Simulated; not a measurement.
Starting geometry of a relaxation of a model of amorphous Si20O46 on hcp Ru (0001), as a machine-learned potential (CHGNet) left it. It is a model cell: composition and starting density were chosen by hand.

```
CELL_PARAMETERS angstrom
      8.16420     0.00000     0.00000
      0.00000     9.42721     0.00000
      0.00000     0.00000    21.21948
ATOMIC_POSITIONS crystal
  Ru 0.17982 0.06971 0.01020
  Ru 0.01428 0.33408 0.01616
  Ru 0.15274 0.58974 0.01668
  Ru 0.00638 0.83212 0.01401
  Ru 0.49990 0.08608 0.01134
  Ru 0.33729 0.33875 0.02154
  Ru 0.49904 0.56983 0.01290
  Ru 0.35330 0.83097 0.01971
  Ru 0.82327 0.07846 0.01539
  Ru 0.67729 0.34137 0.00681
  Ru 0.82716 0.58026 0.01921
  Ru 0.66655 0.82864 0.01725
  Ru 0.99979 0.16515 0.11059
  Ru 0.16872 0.42119 0.11820
  Ru 0.99270 0.67162 0.11766
  Ru 0.16926 0.91627 0.11446
  Ru 0.32524 0.16637 0.11386
  Ru 0.50906 0.41610 0.11639
  Ru 0.33100 0.66246 0.11237
  Ru 0.50868 0.92220 0.11642
  Ru 0.65939 0.17402 0.11100
  Ru 0.83382 0.41357 0.11418
  Ru 0.65783 0.66854 0.11445
  Ru 0.83889 0.91769 0.11588
  Ru 0.15792 0.08144 0.21680
  Ru 0.00253 0.33213 0.21660
  Ru 0.16291 0.58804 0.21953
  Ru 0.00624 0.83784 0.22227
  Ru 0.49547 0.08996 0.21719
  Ru 0.33595 0.33494 0.22007
  Ru 0.49562 0.58853 0.21824
  Ru 0.33588 0.83570 0.21431
  Ru 0.82322 0.08654 0.21386
  Ru 0.66992 0.33485 0.22178
  Ru 0.82890 0.58307 0.21654
  Ru 0.67584 0.83258 0.21998
  Ru 0.99112 0.16536 0.31405
  Ru 0.15726 0.42434 0.31782
  Ru 0.98555 0.67329 0.31676
  Ru 0.18579 0.92022 0.32420
  Ru 0.32082 0.16983 0.31662
  Ru 0.49650 0.42760 0.31814
  Ru 0.32704 0.67739 0.31484
  Ru 0.50373 0.92145 0.31145
  Ru 0.65458 0.16919 0.31880
  Ru 0.83487 0.41978 0.31920
  Ru 0.66780 0.66962 0.31786
  Ru 0.84261 0.92812 0.31986
  Si 0.64476 0.76484 0.58685
  Si 0.33567 0.04164 0.86094
  Si 0.32510 0.13308 0.58601
  Si 0.35427 0.41974 0.66153
  Si 0.68432 0.18558 0.56226
  Si 0.78088 0.99664 0.67410
  Si 0.15139 0.90471 0.66313
  Si 0.84628 0.81295 0.46806
  Si 0.13304 0.03888 0.46247
  Si 0.13344 0.70259 0.77025
  Si 0.26534 0.67534 0.58268
  Si 0.70698 0.46516 0.62681
  Si 0.06996 0.54434 0.47270
  Si 0.98282 0.89200 0.86319
  Si 0.68040 0.38899 0.85025
  Si 0.67581 0.06131 0.81472
  Si 0.20655 0.29169 0.78644
  Si 0.90181 0.28313 0.46023
  Si 0.32801 0.52593 0.86465
  Si 0.92401 0.43272 0.74190
  O  0.99882 0.16059 0.95844
  O  0.78967 0.16628 0.49799
  O  0.63799 0.22737 0.82832
  O  0.27886 0.65601 0.81813
  O  0.30977 0.58608 0.93713
  O  0.22368 0.81062 0.72121
  O  0.71407 0.84163 0.52410
  O  0.04038 0.17601 0.42668
  O  0.00610 0.39408 0.50500
  O  0.05081 0.56467 0.73783
  O  0.67428 0.86352 0.64834
  O  0.69408 0.04334 0.73920
  O  0.66856 0.35677 0.56925
  O  0.48074 0.25768 0.37800
  O  0.74808 0.61927 0.59745
  O  0.31916 0.29599 0.61003
  O  0.28197 0.13697 0.79971
  O  0.21051 0.38860 0.85077
  O  0.00143 0.91675 0.47986
  O  0.78124 0.12457 0.62295
  O  0.97914 0.78080 0.80437
  O  0.51492 0.97070 0.84065
  O  0.31315 0.36699 0.73188
  O  0.54241 0.47210 0.66911
  O  0.15278 0.51727 0.40446
  O  0.01765 0.28522 0.76184
  O  0.97244 0.95939 0.68469
  O  0.27756 0.03340 0.64625
  O  0.84899 0.01677 0.84794
  O  0.51587 0.48484 0.85147
  O  0.92561 0.80549 0.92564
  O  0.21658 0.61210 0.51473
  O  0.24973 0.55421 0.63658
  O  0.50831 0.10517 0.55779
  O  0.35808 0.13512 0.92562
  O  0.85503 0.41018 0.67098
  O  0.13821 0.80209 0.60126
  O  0.74829 0.84629 0.40245
  O  0.78833 0.46624 0.79528
  O  0.76811 0.38749 0.91890
  O  0.26940 0.97705 0.41459
  O  0.45061 0.73641 0.57831
  O  0.91126 0.64990 0.47102
  O  0.79793 0.37652 0.41122
  O  0.19882 0.10524 0.52860
  O  0.17652 0.93766 0.87083
```

The numbers are results of PBE, scalar-relativistic without spin-orbit coupling (plane waves to 420 eV, PAW), not measurements. Sampling: a 2×2×1 Γ-centred mesh; Fermi-Dirac width 0.1 eV; no spin polarisation. The cell may change along c alone.

Neighbours within Ru-Ru 3.21 Å, Ru-Si 2.83 Å, Ru-O 2.33 Å, Si-Si 2.60 Å, Si-O 1.90 Å, O-O 1.58 Å count as bonded. Two cations that share two anions don't count as bonded, nor two that share one unless they lie closer than Ru-Ru 3.12 Å, Ru-Si 2.75 Å, Si-Si 2.38 Å.

Q: What does the relaxation do?

A: The energy falls by 29 meV/atom in 11 steps, and the largest force component goes from 1.35 to 0.027 eV/Å. The calculation finished and met its thresholds. The volume changes by +0.3 %, to 1637.7 Å³ (the energy change holds a step of up to some meV/atom where a fresh plane-wave basis is taken at the new cell). Stress components of up to 0.7 GPa stay. Mean coordination at one set of cut-offs (metal atoms count anions alone where O, N, F or Cl are present; crystal and film together): Ru 0.31 to 0.42, Si 4.00 to 4.00, O 2.07 to 2.17.

Q: Which 12 atoms move most, and how (Å, apart from the cell's own change and a common shift)?

A: 
```tsv
atom	dx	dy	dz
O107	0.15	0.34	0.34
O93	-0.08	0.39	-0.29
O85	0.02	0.35	0.25
O104	-0.17	0.24	0.31
O108	-0.06	0.27	0.31
O77	0.24	0.08	-0.32
O86	0.03	0.40	0.00
Ru42	-0.03	-0.39	-0.07
Ru48	-0.14	-0.33	-0.14
O90	0.03	0.34	0.15
O71	0.21	0.25	0.17
O109	-0.06	0.12	-0.34
```
